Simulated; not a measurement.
Consider this model of amorphous carbon (C₆₄).

```
CELL_PARAMETERS angstrom
      8.67278     0.11282     0.08889
      0.11332     8.99972     0.05708
      0.08895     0.05765     8.85739
ATOMIC_POSITIONS crystal
  C  0.97663 0.13337 0.45993
  C  0.95687 0.79861 0.97795
  C  0.61679 0.33981 0.16227
  C  0.79197 0.75276 0.98437
  C  0.37933 0.26585 0.43782
  C  0.81803 0.76863 0.26149
  C  0.73034 0.06514 0.97013
  C  0.02692 0.48928 0.40119
  C  0.48353 0.32955 0.55357
  C  0.58000 0.52099 0.70220
  C  0.87651 0.32715 0.09640
  C  0.21336 0.71676 0.11892
  C  0.77394 0.87989 0.37672
  C  0.34004 0.54429 0.34655
  C  0.32666 0.75012 0.01433
  C  0.52606 0.22298 0.19063
  C  0.03517 0.27362 0.09040
  C  0.42857 0.82332 0.63043
  C  0.89155 0.50272 0.48196
  C  0.63964 0.67100 0.74441
  C  0.40595 0.98554 0.63322
  C  0.13227 0.36793 0.38646
  C  0.71799 0.63973 0.89874
  C  0.11144 0.94025 0.80306
  C  0.74010 0.98519 0.12415
  C  0.50002 0.48593 0.57034
  C  0.07304 0.61679 0.31728
  C  0.54324 0.06414 0.63665
  C  0.83116 0.04144 0.69166
  C  0.81329 0.60690 0.53937
  C  0.26212 0.05614 0.60471
  C  0.75196 0.83100 0.12120
  C  0.59736 0.26634 0.79863
  C  0.73388 0.86403 0.52911
  C  0.93065 0.22993 0.20434
  C  0.97117 0.04794 0.59889
  C  0.97990 0.92568 0.88506
  C  0.22426 0.63460 0.26091
  C  0.43756 0.59756 0.45822
  C  0.47781 0.18560 0.03408
  C  0.88073 0.13386 0.32818
  C  0.11783 0.00868 0.66502
  C  0.73140 0.40173 0.07517
  C  0.32327 0.22444 0.01328
  C  0.69180 0.99986 0.61899
  C  0.18399 0.25716 0.03767
  C  0.41568 0.87053 0.36840
  C  0.69304 0.49531 0.93990
  C  0.78087 0.02099 0.28558
  C  0.42920 0.00454 0.32797
  C  0.73779 0.72164 0.60766
  C  0.54088 0.22615 0.66028
  C  0.28883 0.39441 0.36634
  C  0.25054 0.17892 0.51107
  C  0.43293 0.75980 0.48225
  C  0.45082 0.15613 0.31881
  C  0.41239 0.77043 0.90153
  C  0.60412 0.15961 0.92989
  C  0.96241 0.69915 0.23113
  C  0.10964 0.22314 0.45201
  C  0.04718 0.73894 0.09215
  C  0.84317 0.02240 0.85437
  C  0.49030 0.76132 0.76590
  C  0.61798 0.41893 0.81761
```

Calculation: PBE-D3(BJ), scalar-relativistic without spin-orbit coupling (plane waves to 420 eV, PAW). Neutral PBE cell, which sets geometry, pressure and energy: sampling: a 2×2×2 Γ-centred mesh; Fermi-Dirac width 0.01 eV; collinear spin, started from moments on atoms. In the spin-polarised cell the level spacing at the Fermi energy can part levels of unlike spin.

Preparation: random packing, a CHGNet melt and quench, and a DFT relaxation. The hot cell started wider than the set density and was brought back towards it in steps. It is the lowest in DFT energy of 2 quenches. It is a model cell: composition and starting density were chosen by hand, and all elements were melted together. The geometry includes D3(BJ) dispersion. A short ab initio anneal came between quench and relaxation. Its density started from a set value of 1.83 and ended at 1.85 g/cm³. Cooling (nominally 2100 K/ps over its main leg) ran many orders faster than in experiment, which tends to leave more defects and strain. Values belong to this one cell and scatter from quench to quench. Volume and shape were free in the relaxation.

Give the pressure, the energy against reference phases and the spacing of the highest filled and lowest empty levels.


```json
{
  "Pressure on a 2×2×2 Γ-centred mesh": "0.03 GPa",
  "Largest force and stress component on that mesh (the relaxation ran on one k-point at (1/4, 1/4, 1/4))": "0.47 eV/Å and 0.2 GPa",
  "Energy relative to graphite (lowest mix at this level among the phases computed, not always the ambient ones)": "0.745 eV/atom",
  "Level spacing at the Fermi energy on a 2×2×2 Γ-centred mesh (PBE)": "within the smearing (under twice its width)",
  "net_moment": "1.76 μB (absolute magnetisation 2.55 μB, so a small part of the spin density points the other way)"
}
```

At PBE and the zone centre, how localised are the states just below and above the Fermi level (participation number: the atoms over which a state spreads)?

The highest filled state is spread over 28.2 atoms' worth, largest on C3, with weights by element (charge in smoothed Voronoi cells) C 1.00. The lowest empty state is spread over 24.6 atoms' worth, largest on C24, with weights by element (charge in smoothed Voronoi cells) C 1.00.

On the 2×2×2 mesh, unlike at the zone centre alone, the levels at the Fermi energy are partly filled. A closed spacing in one fast-quenched cell at PBE doesn't show the material to be a metal.

Neighbours within C-C 1.72 Å count as bonded.

A PBE run started with 1 μB on atoms that lack a bond or may hold spare charge kept moments and lay lower, so the cell was relaxed again with them.
